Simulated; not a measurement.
# RuO2, point defects

Start from a 12-atom supercell of RuO$_{2}$ in the rutile structure (space group P4_2/mnm, No. 136) at its relaxed geometry.

```
RuO2
1.0
    4.52339     0.00000    -3.11902
    0.00000     4.52339    -3.11902
    0.00000     4.52339     3.11902
Ru O
4 8
Cartesian
  2.26170   6.78509  -1.55951
  2.26170   2.26170  -1.55951
  0.00000   0.00000   0.00000
  0.00000   4.52339   0.00000
  3.64436   3.64436  -4.67853
  3.64436   3.64436  -1.55951
  1.38267   3.14072   0.00000
  1.38267   3.14072  -3.11902
  3.14072   5.90606  -3.11902
  3.14072   1.38267  -3.11902
  0.87903   5.40242  -1.55951
  0.87903   5.40242   1.55951
```

One neutral defect a cell, atoms relaxed at fixed cell.

Computed with PBE/PAW, scalar-relativistic without spin-orbit coupling.

| variant | pressure | largest displacement of a host atom from its site in the perfect cell |
|---|---|---|
| perfect supercell | 0.0 GPa | – |
| Fe on a Ru site, symmetric start | -5.0 GPa | 0.02 Å |
| Ga on a Ru site | (withheld) | 0.04 Å |
| Ru on a O site (antisite) | (withheld) | (withheld) |
| Bi on a Ru site, symmetric start | 25.4 GPa | 0.14 Å |
| Li interstitial (started 1.72 Å from the nearest host atom) | 10.3 GPa | 0.08 Å |

Task: What belongs in the blanks?

Result: 
- Ga on a Ru site, pressure: -0.9 GPa
- Ru on a O site (antisite), pressure: 21.0 GPa
- Ru on a O site (antisite), largest displacement of a host atom from its site in the perfect cell: 0.39 Å

In so small a cell the defect repeats every few ångströms: this is an ordered compound, not a dilute defect. Defects with a symmetric start kept the site's symmetry and may sit on a saddle; the others started slightly shaken. No Hubbard U is applied and the magnetic state is the run's own (FeRu3O8 magnetic); other magnetic orders were not tried and can change the pressure and the displacements. Spin-polarised in the final run: Fe on a Ru site; the other runs are not.
